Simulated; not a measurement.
Starting structure for H on the 1x1 (100) surface of rock-salt ZrC (cut with top plane C + Zr), one in a 1x1 cell, started at the site 'bridge C-Zr (span 2.4 Å)'.

Host crystal: rock-salt ZrC, a metal or without a clear band gap (PBE).

```xyz
9
Lattice="3.3297 0.0000 0.0000 0.0000 3.3297 0.0000 0.0000 0.0000 26.5000" Properties=species:S:1:pos:R:3 pbc="T T T"
C      0.0000     0.0000     9.7301
Zr     1.6648     1.6648     9.8094
C      1.6648     1.6648    12.0642
Zr     0.0000     0.0000    12.0905
C      0.0000     0.0000    14.4358
Zr     1.6648     1.6648    14.4095
C      1.6648     1.6648    16.7699
Zr     0.0000     0.0000    16.6906
H      0.8324     0.8324    18.4499
```

The numbers are results of PBE (plane waves to 420 eV, PAW), not measurements.

Model: 9-atom slab, 7.0 Å thick at the start under the adsorbate (thin: gaps and levels are the slab's own), 8x8x1 mesh, Fermi-Dirac 0.1 eV, dipole correction, 4 atoms held, the rest relaxed; symmetry of the start imposed; no spin, no spin-orbit, no U, no dispersion correction. Held atoms (counted from 1): 1, 2, 3, 4.

Q: Which atoms move most when this structure relaxes, how far, and what energy is gained?

A: the energy falls by 1.70 eV. At the end H is bonded to C (1.14 Å), nearly on top of it and tilted towards the nearest Zr (2.41 Å). In PBE it is, or lies within 0.03 eV of, the lowest of the starts that converged. Moves over a fifth of the largest (Å, atoms counted from 1):

```csv
atom,Δx,Δy,Δz
H9,0.63,0.63,-0.53
```

Path of the relaxation:

```
step  E − E_final (eV)  largest force component (eV/Å)
----  ----------------  ------------------------------
1                1.704                           1.010
2                1.481                           0.881
3                1.117                           1.694
4                0.490                           1.897
6                0.042                           0.332
7                0.006                           0.173
8                0.000                           0.045
9                0.000                           0.010
```
